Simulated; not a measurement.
Start from Zr in the hcp (Mg type) structure (space group P6_3/mmc, No. 194; a = 3.231 Å, c = 5.173 Å). Axes: x lies along a and z along c of the hexagonal cell.

The values are results of Kohn–Sham DFT with the PBE functional, run with PAW and 420 eV plane waves, spin-orbit coupling left out, not measurements.

Before the change:

```
Property  Value
--------  -----
Band gap   zero
```

The change: a free-standing slab of 7 layers (7 atoms, 1 a layer) is cut normal to the z axis, with 15 Å of vacuum and the in-plane cell held at bulk.

### Question
Predict the new excess energy per area of both faces, change of the spacing d12 from its bulk value of 2.587 Å and band gap.

### Answer
The excess energy per area of both faces (slab less bulk energy over the cell's area: twice a surface energy) comes out as 3.2 J/m² (uncertain by up to 0.1 J/m²); the change of the spacing d12 from its bulk value of 2.587 Å comes out as -6.3 %; the band gap is still zero.

The excess energy carries the mismatch between the slab's and the bulk's meshes. Whether these cells are dynamically stable was not tested. The final runs are not spin-polarised.
